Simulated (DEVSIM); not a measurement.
System: Mo/ZrO2/p-GaSb capacitor, at 350 K.

```csv
layer (left to right),material,thickness (nm),Na (cm⁻³)
1,ZrO2,2.30,-
2,GaSb,610,9.6e17
```

Metal gate on the left, work function 4.6 eV. Fixed charge at the semiconductor interface -9.9e10 cm⁻² (in units of +e); interface traps 3.2e11 cm⁻² eV⁻¹, uniform in energy, neutral level at 0.7 of the gap above the valence band.

The device is made up for the run: typed textbook-type constants, with dimensions and the other settings drawn at random. Values at 300 K; Nc and Nv go as T^1.5, mobilities as T to minus their exponent, the gap by Varshni's rule with the affinity fixed.

```csv
parameter,ZrO2,GaSb
gap (eV),5.7,0.726
affinity (eV),2.6,4.06
permittivity,25,15.7
Nc (cm⁻³),-,2.1e17
Nv (cm⁻³),-,1.8e19
Varshni α (eV/K),-,0.00042
Varshni β (K),-,140
```

DEVSIM, 1D Poisson equation in equilibrium, Boltzmann statistics, complete ionisation; no quantum confinement or tunnelling. Metal contacts follow the ideal Schottky-Mott rule: no Fermi-level pinning, no interface dipoles.

Task: Tabulate band edges, carrier densities and field at 0.3 V on the gate.

Result: Energies count from the Fermi level of the right contact; mesh points crowd at the junctions.

```json
[
 {"x (μm)": "0.000", "Ec (eV)": "1.700", "Ev (eV)": "-4.000", "n (cm⁻³)": "< 1e2", "p (cm⁻³)": "< 1e2", "field (V/cm)": "170000"},
 {"x (μm)": "0.0006719", "Ec (eV)": "1.711", "Ev (eV)": "-3.989", "n (cm⁻³)": "< 1e2", "p (cm⁻³)": "< 1e2", "field (V/cm)": "170000"},
 {"x (μm)": "0.001304", "Ec (eV)": "1.722", "Ev (eV)": "-3.978", "n (cm⁻³)": "< 1e2", "p (cm⁻³)": "< 1e2", "field (V/cm)": "170000"},
 {"x (μm)": "0.001967", "Ec (eV)": "1.733", "Ev (eV)": "-3.967", "n (cm⁻³)": "< 1e2", "p (cm⁻³)": "< 1e2", "field (V/cm)": "170000"},
 {"x (μm)": "0.002942", "Ec (eV)": "0.295", "Ev (eV)": "-0.412", "n (cm⁻³)": "1.5e13", "p (cm⁻³)": "2.7e13", "field (V/cm)": "250000"},
 {"x (μm)": "0.004343", "Ec (eV)": "0.329", "Ev (eV)": "-0.378", "n (cm⁻³)": "4.8e12", "p (cm⁻³)": "8.3e13", "field (V/cm)": "240000"},
 {"x (μm)": "0.006830", "Ec (eV)": "0.385", "Ev (eV)": "-0.322", "n (cm⁻³)": "7.7e11", "p (cm⁻³)": "5.2e14", "field (V/cm)": "210000"},
 {"x (μm)": "0.01352", "Ec (eV)": "0.500", "Ev (eV)": "-0.207", "n (cm⁻³)": "1.7e10", "p (cm⁻³)": "2.3e16", "field (V/cm)": "140000"},
 {"x (μm)": "0.02312", "Ec (eV)": "0.584", "Ev (eV)": "-0.123", "n (cm⁻³)": "1.0e9", "p (cm⁻³)": "3.8e17", "field (V/cm)": "47000"},
 {"x (μm)": "0.04017", "Ec (eV)": "0.610", "Ev (eV)": "-0.097", "n (cm⁻³)": "4.3e8", "p (cm⁻³)": "9.2e17", "field (V/cm)": "2400"},
 {"x (μm)": "0.07044", "Ec (eV)": "0.612", "Ev (eV)": "-0.095", "n (cm⁻³)": "4.1e8", "p (cm⁻³)": "9.6e17", "field (V/cm)": "≈ 0"},
 {"x (μm)": "0.1468", "Ec (eV)": "0.612", "Ev (eV)": "-0.095", "n (cm⁻³)": "4.1e8", "p (cm⁻³)": "9.6e17", "field (V/cm)": "≈ 0"},
 {"x (μm)": "0.2598", "Ec (eV)": "0.612", "Ev (eV)": "-0.095", "n (cm⁻³)": "4.1e8", "p (cm⁻³)": "9.6e17", "field (V/cm)": "≈ 0"},
 {"x (μm)": "0.4093", "Ec (eV)": "0.612", "Ev (eV)": "-0.095", "n (cm⁻³)": "4.1e8", "p (cm⁻³)": "9.6e17", "field (V/cm)": "≈ 0"},
 {"x (μm)": "0.5196", "Ec (eV)": "0.612", "Ev (eV)": "-0.095", "n (cm⁻³)": "4.1e8", "p (cm⁻³)": "9.6e17", "field (V/cm)": "≈ 0"},
 {"x (μm)": "0.5606", "Ec (eV)": "0.612", "Ev (eV)": "-0.095", "n (cm⁻³)": "4.1e8", "p (cm⁻³)": "9.6e17", "field (V/cm)": "≈ 0"},
 {"x (μm)": "0.5837", "Ec (eV)": "0.612", "Ev (eV)": "-0.095", "n (cm⁻³)": "4.1e8", "p (cm⁻³)": "9.6e17", "field (V/cm)": "≈ 0"},
 {"x (μm)": "0.5967", "Ec (eV)": "0.612", "Ev (eV)": "-0.095", "n (cm⁻³)": "4.1e8", "p (cm⁻³)": "9.6e17", "field (V/cm)": "≈ 0"},
 {"x (μm)": "0.6055", "Ec (eV)": "0.612", "Ev (eV)": "-0.095", "n (cm⁻³)": "4.1e8", "p (cm⁻³)": "9.6e17", "field (V/cm)": "≈ 0"},
 {"x (μm)": "0.6090", "Ec (eV)": "0.612", "Ev (eV)": "-0.095", "n (cm⁻³)": "4.1e8", "p (cm⁻³)": "9.6e17", "field (V/cm)": "≈ 0"},
 {"x (μm)": "0.6109", "Ec (eV)": "0.612", "Ev (eV)": "-0.095", "n (cm⁻³)": "4.1e8", "p (cm⁻³)": "9.6e17", "field (V/cm)": "≈ 0"},
 {"x (μm)": "0.6123", "Ec (eV)": "0.612", "Ev (eV)": "-0.095", "n (cm⁻³)": "4.1e8", "p (cm⁻³)": "9.6e17", "field (V/cm)": "≈ 0"}
]
```
